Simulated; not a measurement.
Reference: CdS (F-43m), r2SCAN with spin-orbit coupling, rigid bands (plane waves, PAW); axes and stresses refer to this cell.

```xyz
2
Lattice="0.0000 2.9389 2.9389 2.9389 0.0000 2.9389 2.9389 2.9389 0.0000" Properties=species:S:1:pos:R:3 pbc="T T T"
Cd     0.0000     0.0000     0.0000
S      1.4695     1.4695     1.4695
```

The electron conductivity mass is 0.165 mₑ and the hole conductivity mass is 0.98 mₑ. The Seebeck coefficient, n-type 1e19 cm⁻³ comes out as -98 μV/K.

**Question.** Change: hydrostatic pressure -2 GPa. What happens to electron conductivity mass, hole conductivity mass, Seebeck coefficient, n-type 1e19 cm⁻³?

**Answer.** electron conductivity mass moves little, to 0.161 mₑ; hole conductivity mass rises to 1.04 mₑ; Seebeck coefficient, n-type 1e19 cm⁻³ moves little, to -96 μV/K.

**Question.** Change: hydrostatic pressure 10 GPa. What happens to electron conductivity mass, hole conductivity mass, Seebeck coefficient, n-type 1e19 cm⁻³?

**Answer.** electron conductivity mass increases to 0.179 mₑ; hole conductivity mass falls to 0.81 mₑ; Seebeck coefficient, n-type 1e19 cm⁻³ goes up in size to -104 μV/K.

Masses are for dilute carriers at 300 K, harmonic means over directions unless an axis is named. Seebeck coefficients are for the stated density at 300 K, with one relaxation time for all states and whether or not that doping can be reached. Stresses and pressures are the targets of the relaxation.  The structure type is held under load, also where the real crystal would transform.

CdS (F-43m) is not the form stable at room temperature and pressure; it is a metastable, high-pressure, high- or low-temperature or hypothetical form.
